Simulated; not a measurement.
For HfO2 (Pbca, No. 61, 24 atoms in the cell; start mp-1858; a measured phase of this formula has another space group), LDA (plane waves, PAW) gives:

- cohesive energy = 8.91 eV/atom
- band gap = 4.23 eV

**Question.** What does r²SCAN (PAW) give for the same quantities?

**Answer.** 
- cohesive energy: 7.80 eV/atom (drops by 1.11 eV/atom)
- band gap: 4.84 eV (increases by 0.61 eV)

Changes are worked out from the printed values.

Unless a cell is named, each level is at its own relaxed cell (LDA 10.67, r²SCAN 11.05 Å³/atom).

Levels without +SOC leave out spin–orbit coupling, which shifts energies and cells of such heavy elements.

Spin–orbit coupling is included only where a level's name says +SOC; with heavier elements it mostly lowers gaps and can invert bands. Density-functional gaps are differences of (generalised) Kohn–Sham levels.

Caveats: the relaxation could not lower the start's symmetry, so the cell can be a saddle point above a distorted one (LDA, r²SCAN). The program's density-functional and Hartree–Fock values are scalar-relativistic unless marked +SOC, with PAW data made under PBE.

A start named mp-… is a Materials Project structure, which need not be a measured phase.
